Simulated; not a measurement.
Consider a 20-atom cell of La(Sc,Lu)O3 started in the GdFeO3-type perovskite structure, site fractions Sc 0.500, Lu 0.500, short-range order +0.33 in the first shell of the mixed sites (0 is random, a negative value favours unlike neighbours), space group P2_1/c at the end, an ordered arrangement that its symmetry holds. Its start:

```
La2LuScO6
1.0
    0.00000     0.00000     5.77577
    5.93424    -0.01199     0.00000
   -0.01671     8.27406     0.00000
La Lu Sc O
4 2 2 12
Direct
  0.01359   0.54541   0.25842
  0.98641   0.45460   0.74157
  0.51359   0.95460   0.74157
  0.48641   0.04540   0.25842
  0.00000   0.00001   0.00000
  0.50001   0.50001   0.00000
  0.50000   0.50000   0.50000
  0.00000   0.00000   0.50000
  0.20495   0.29424   0.44354
  0.79505   0.70576   0.55647
  0.70495   0.20576   0.55647
  0.29505   0.79424   0.44354
  0.31062   0.80791   0.06443
  0.68936   0.19207   0.93558
  0.81064   0.69208   0.93558
  0.18937   0.30792   0.06442
  0.88896   0.95386   0.25629
  0.11104   0.04613   0.74371
  0.38896   0.54613   0.74371
  0.61104   0.45386   0.25629
```

Values marked by level come from PBE (plane waves to 420 eV, PAW); HSE06 (plane waves to 420 eV, PAW). Geometries and values that name no level are of the first. Spin–orbit coupling is left out; PBE gaps are too small against experiment. Its k-point mesh 4×4×3, Fermi–Dirac width 0.01 eV. HSE06 ran on meshes of its own (3×3×2); its edges and gaps are taken over the mesh and over extra points off it, mostly where PBE has its edges.

Question: Predict the alloy's volume, bond lengths and gap.

Answer: volume per atom: 14.24 Å³
La–O bonds: 2.648 Å on average, from 2.367 to 3.070 (32)
La–Sc bonds: 3.556 Å on average, from 3.338 to 3.837 (16)
La–Lu bonds: 3.642 Å on average, from 3.458 to 3.889 (16)
Lu–O bonds: 2.214 Å on average, from 2.193 to 2.249 (12)
check of the structure type: not passed: over a tenth of the atoms count other neighbours than the ideal type within 1.2 times their shortest bond (scaled by covalent radii), so no mixing enthalpy is given
PBE gap over the mesh and listed points off it: 3.62 eV
HSE06 gap (3×3×2 mesh): 5.70 eV
